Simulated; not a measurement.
**A computed series for ZrC: response to strain**

The reference is ZrC in the rock salt structure (space group Fm-3m, No. 225; a = 4.709 Å; relaxed with 0.1 eV smearing). Axes: x, y, z lie along the cube axes.

Strains are applied to the cell and any free atomic positions relax; under biaxial strain the out-of-plane vector relaxes too.

Computed with DFT with PBE, PAW potentials and a 420 eV plane-wave cutoff, no SOC.

```json
[
 {"biaxial strain, plane normal [001], relaxed out of plane (%)": "-3", "out-of-plane strain (%)": "1.42"},
 {"biaxial strain, plane normal [001], relaxed out of plane (%)": "-2.5", "out-of-plane strain (%)": "1.18"},
 {"biaxial strain, plane normal [001], relaxed out of plane (%)": "-2", "out-of-plane strain (%)": "0.93"},
 {"biaxial strain, plane normal [001], relaxed out of plane (%)": "-1.5", "out-of-plane strain (%)": "0.70"},
 {"biaxial strain, plane normal [001], relaxed out of plane (%)": "-1", "out-of-plane strain (%)": "0.46"},
 {"biaxial strain, plane normal [001], relaxed out of plane (%)": "-0.5", "out-of-plane strain (%)": "?"},
 {"biaxial strain, plane normal [001], relaxed out of plane (%)": "0", "out-of-plane strain (%)": "0.00"}
]
```

Q: Fit ε⊥ = −νε + γε² (strains in %) to the rows shown and predict the withheld row.

A: Least squares on the printed values gives ν = 0.46 (the biaxial Poisson response) and γ = 0.006 (largest residual 0.00 %); this predicts 0.23 %, and the run gives 0.23 %, in agreement.

Whether these cells are dynamically stable was not tested. The final runs are not spin-polarised.
